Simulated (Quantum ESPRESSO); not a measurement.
Output of a Quantum ESPRESSO run (abridged):

```
     Message from routine setup:
     using ibrav=0 with symmetry is DISCOURAGED, use correct ibrav instead
     G-vector sticks info
     --------------------
     sticks:   dense  smooth     PW     G-vecs:    dense   smooth      PW
     Sum        1573    1261    361                57463    41173    6157

     bravais-lattice index     =            0
     lattice parameter (alat)  =       9.5606  a.u.
     unit-cell volume          =     861.1999 (a.u.)^3
     number of atoms/cell      =            9
     number of atomic types    =            2
     number of electrons       =        78.00
     number of Kohn-Sham states=           47
     kinetic-energy cutoff     =      50.0000  Ry
     charge density cutoff     =     250.0000  Ry
     scf convergence threshold =      1.0E-11
     mixing beta               =       0.7000
     number of iterations used =            8  plain     mixing
     Exchange-correlation= REVPBE
                           (   1   4   4   4   0   0   0)

     crystal axes: (cart. coord. in units of alat)
               a(1) = (   1.000000   0.000000   0.000000 )
               a(2) = (  -0.500000   0.866025   0.000000 )
               a(3) = (   0.000000   0.000000   1.137930 )

     reciprocal axes: (cart. coord. in units 2 pi/alat)
               b(1) = (  1.000000  0.577350 -0.000000 )
               b(2) = (  0.000000  1.154701  0.000000 )
               b(3) = (  0.000000 -0.000000  0.878789 )

     ./ge_pbe_v1.4.uspp.F.UPF
     Pseudo is Ultrasoft + core correction, Zval = 14.0
     Using radial grid of  873 points,  6 beta functions with:
     Q(r) pseudized with  8 coefficients,  rinner =    1.400   1.400   1.400
                                                       1.400   1.400

     ./o_pbe_v1.2.uspp.F.UPF
     Pseudo is Ultrasoft + core correction, Zval =  6.0
     Using radial grid of  737 points,  5 beta functions with:
     Q(r) pseudized with  8 coefficients,  rinner =    0.900   0.900   0.900
                                                       0.900   0.900

     atomic species   valence    mass     pseudopotential
     Ge               14.00    72.63000     Ge( 1.00)
     O                 6.00    15.99900     O ( 1.00)

      6 Sym. Ops. (no inversion) found ( 4 have fractional translation)

   Cartesian axes

     site n.     atom                  positions (alat units)
         1        Ge     tau(   1) = (   0.2753250   0.4768769   0.0000000  )
         2        Ge     tau(   2) = (   0.4493500   0.0000000   0.3793100  )
         3        Ge     tau(   3) = (  -0.2246750   0.3891485   0.7586201  )
         4        O      tau(   4) = (   0.1068500   0.3425996   0.8602752  )
         5        O      tau(   5) = (   0.1498750   0.7872604   0.1016551  )
         6        O      tau(   6) = (  -0.2567250   0.6021908   0.4809651  )
         7        O      tau(   7) = (   0.2432750   0.2638346   0.2776549  )
         8        O      tau(   8) = (   0.6068500   0.5234258   1.0362750  )
         9        O      tau(   9) = (   0.6498750   0.0787650   0.6569650  )

     number of k points=     9
                       cart. coord. in units 2pi/alat
        k(    1) = (   0.0000000   0.0000000   0.0000000), wk =   0.0416667
        k(    2) = (   0.0000000   0.0000000   0.2929295), wk =   0.0833333
        k(    3) = (   0.0000000   0.2886751   0.0000000), wk =   0.2500000
        k(    4) = (   0.0000000   0.2886751   0.2929295), wk =   0.2500000
        k(    5) = (   0.0000000  -0.5773503   0.0000000), wk =   0.1250000
        k(    6) = (   0.0000000  -0.5773503   0.2929295), wk =   0.2500000
        k(    7) = (   0.2500000   0.4330127   0.0000000), wk =   0.2500000
        k(    8) = (   0.2500000   0.4330127   0.2929295), wk =   0.5000000
        k(    9) = (   0.0000000   0.2886751  -0.2929295), wk =   0.2500000

     Dense  grid:    57463 G-vectors     FFT dimensions: (  50,  50,  60)

     Smooth grid:    41173 G-vectors     FFT dimensions: (  45,  45,  54)

     Initial potential from superposition of free atoms

     starting charge      77.9974, renormalised to      78.0000

     Self-consistent Calculation

     iteration #  1     ecut=    50.00 Ry     beta= 0.70
     Davidson diagonalization with overlap
     ethr =  1.00E-02,  avg # of iterations =  3.1

     total energy              =    -834.18303812 Ry
     estimated scf accuracy    <       2.51344094 Ry

     iteration #  2     ecut=    50.00 Ry     beta= 0.70
     Davidson diagonalization with overlap
     ethr =  3.22E-03,  avg # of iterations =  3.0

     total energy              =    -834.85200953 Ry
     estimated scf accuracy    <       2.55935005 Ry

     iteration #  3     ecut=    50.00 Ry     beta= 0.70
     Davidson diagonalization with overlap
     ethr =  3.22E-03,  avg # of iterations =  2.0

     total energy              =    -835.31843954 Ry
     estimated scf accuracy    <       0.01119461 Ry

   [... 7 blocks of this kind left out ...]

     iteration # 11     ecut=    50.00 Ry     beta= 0.70
     Davidson diagonalization with overlap
     ethr =  3.30E-13,  avg # of iterations =  3.0

     total energy              =    -835.32395541 Ry
     estimated scf accuracy    <          6.8E-11 Ry

     iteration # 12     ecut=    50.00 Ry     beta= 0.70
     Davidson diagonalization with overlap
     ethr =  1.00E-13,  avg # of iterations =  2.0

     End of self-consistent calculation

          k = 0.0000 0.0000 0.0000 (  5185 PWs)   bands (ev):

   -19.8431 -19.8373 -19.8373 -19.7668 -19.7668 -19.6062 -19.6062 -19.5972
   -19.5786 -19.5004 -19.4903 -19.4903 -19.4750 -19.4750 -19.4532 -15.1355
   -13.5082 -13.5082 -12.7611 -12.7611 -12.6093  -4.4415  -4.4415  -1.2883
    -0.9224  -0.7749  -0.7749   1.1939   1.2983   1.2983   1.5258   2.2460
     2.3783   2.3783   2.9728   2.9728   3.0063   3.3194   3.3194   6.6963
    10.6845  10.6845  12.2554  12.2554  13.6153  13.7700  13.7701

          k = 0.0000 0.0000 0.2929 (  5148 PWs)   bands (ev):

   -19.8409 -19.8394 -19.8374 -19.8080 -19.6979 -19.6286 -19.6088 -19.5970
   -19.5843 -19.5021 -19.4963 -19.4869 -19.4713 -19.4685 -19.4577 -14.9001
   -14.2774 -12.9578 -12.7501 -12.7253 -12.6494  -5.3310  -3.0302  -1.7739
    -0.9863  -0.9787  -0.4645   0.9865   1.0303   1.5400   2.0859   2.2700
     2.3256   2.4986   2.5350   2.7561   2.9608   3.1216   3.3025   7.6866
     9.3385  11.6011  11.9544  12.5724  12.8636  13.3381  14.0074

   [... 7 blocks of this kind left out ...]

     highest occupied, lowest unoccupied level (ev):     3.3688    6.6963

!    total energy              =    -835.32395541 Ry
     estimated scf accuracy    <          2.8E-14 Ry

     The total energy is the sum of the following terms:
     one-electron contribution =    -575.29645972 Ry
     hartree contribution      =     344.83121133 Ry
     xc contribution           =    -219.79148335 Ry
     ewald contribution        =    -385.06722366 Ry

     convergence has been achieved in  12 iterations

     Forces acting on atoms (cartesian axes, Ry/au):

     atom    1 type  1   force =    -0.00163052   -0.00282415   -0.00000000
     atom    2 type  1   force =     0.00326105    0.00000000    0.00000000
     atom    3 type  1   force =    -0.00163052    0.00282415    0.00000000
     atom    4 type  2   force =    -0.00260200   -0.00006949    0.00046703
     atom    5 type  2   force =     0.00136118   -0.00221865    0.00046703
     atom    6 type  2   force =     0.00124082    0.00228814    0.00046703
     atom    7 type  2   force =     0.00124082   -0.00228814   -0.00046703
     atom    8 type  2   force =    -0.00260200    0.00006949   -0.00046703
     atom    9 type  2   force =     0.00136118    0.00221865   -0.00046703

     Total force =     0.008594     Total SCF correction =     0.000000

          total   stress  (Ry/bohr**3)                   (kbar)     P=       11.63
   0.00007543   0.00000000   0.00000000           11.10        0.00        0.00
   0.00000000   0.00007543   0.00000000            0.00       11.10        0.00
   0.00000000   0.00000000   0.00008639            0.00        0.00       12.71

   JOB DONE.
```

Task: Reconstruct the input of this run.

Result: Other spellings and defaults could give the same log, and not every line can be read from it. The input that was run (DFT, revPBE, plane waves, GBRV 1.5 ultrasoft (PBE) pseudopotentials):

```fortran
&CONTROL
   calculation = 'scf',
   prefix = 'run',
   outdir = './out',
   pseudo_dir = './',
   tprnfor = .true.,
   tstress = .true.,
/
&SYSTEM
   ibrav = 0,
   nat = 9,
   ntyp = 2,
   ecutwfc = 50,
   ecutrho = 250,
   occupations = 'fixed',
   nbnd = 47,
   input_dft = 'revpbe',
/
&ELECTRONS
   conv_thr = 1.0e-11,
/
ATOMIC_SPECIES
Ge    72.6300  ge_pbe_v1.4.uspp.F.UPF
O     15.9990  o_pbe_v1.2.uspp.F.UPF
ATOMIC_POSITIONS {angstrom}
Ge    1.3929409473    2.4126444927    0.0000000000
Ge    2.2733787876    0.0000000000    1.9190283333
Ge   -1.1366893938    1.9688037825    3.8380566667
O     0.5405820039    1.7333009377    4.3523562600
O     0.7582566948    3.9829555546    0.5142995933
O    -1.2988386987    3.0466400581    2.4333279267
O     1.2307916425    1.3348082170    1.4047287400
O     3.0702123450    2.6481473375    5.2427854067
O     3.2878870359    0.3984927206    3.3237570733
K_POINTS {automatic}
4 4 3  0 0 0
CELL_PARAMETERS {angstrom}
   5.0592606822     0.0000000000     0.0000000000
  -2.5296303411     4.3814482752     0.0000000000
   0.0000000000     0.0000000000     5.7570850000
```

The starting cell comes from a database of computed structures (which also holds hypothetical and non-ambient phases and stackings), without a prior relaxation at this level. Its lattice was rescaled by a random factor within 2.5 % of one.
